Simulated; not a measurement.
## A computed series for Zr: response to strain

The parent structure is Zr in the hcp (Mg type) structure (space group P6_3/mmc, No. 194; a = 3.2304 Å, c = 5.1788 Å; relaxed with 0.1 eV smearing). Axes: x lies along a and z along c of the hexagonal cell.

Strains are applied to the cell and any free atomic positions relax; under biaxial strain the out-of-plane vector relaxes too; under stress the whole cell relaxes.

Calculations: DFT with PBE, PAW potentials and a 420 eV plane-wave cutoff, scalar-relativistic without spin-orbit coupling.

Notes on the quantities. pressure: mean of the normal stresses, compression positive.

```tsv
case	pressure	volume per atom	space group
base	0.0 GPa	23.40 Å³	P6_3/mmc (No. 194)
biaxial strain −0.70 %, plane normal [001], relaxed out of plane	0.7 GPa	23.21 Å³	P6_3/mmc (No. 194)
biaxial strain +0.90 %, plane normal [001], relaxed out of plane	-0.9 GPa	23.66 Å³	P6_3/mmc (No. 194)
biaxial strain +4.99 %, plane normal [001], relaxed out of plane	-4.5 GPa	24.80 Å³	P6_3/mmc (No. 194)
isotropic strain −0.77 %	…	22.87 Å³	P6_3/mmc (No. 194)
uniaxial strain ε_yy = +4.80 %	…	24.52 Å³	Cmcm (No. 63)
tensor shear ε_xz = −0.76 %	0.0 GPa	23.40 Å³	C2/c (No. 15)
tensor shear ε_xy = +1.41 %	0.0 GPa	23.40 Å³	P2_1/m (No. 11)
tensor shear ε_yz = −1.20 %	0.0 GPa	23.40 Å³	C2/m (No. 12)
uniaxial stress, 0.5 GPa compression along x	–	…	Cmcm (No. 63)
```

### Question
What belongs in the blanks?

### Answer

- isotropic strain −0.77 %, pressure: 2.2 GPa
- uniaxial strain ε_yy = +4.80 %, pressure: -4.0 GPa
- uniaxial stress, 0.5 GPa compression along x, volume per atom: 23.36 Å³

Beyond what the load breaks, stability against distortions was not tested. All final runs are without spin polarisation.
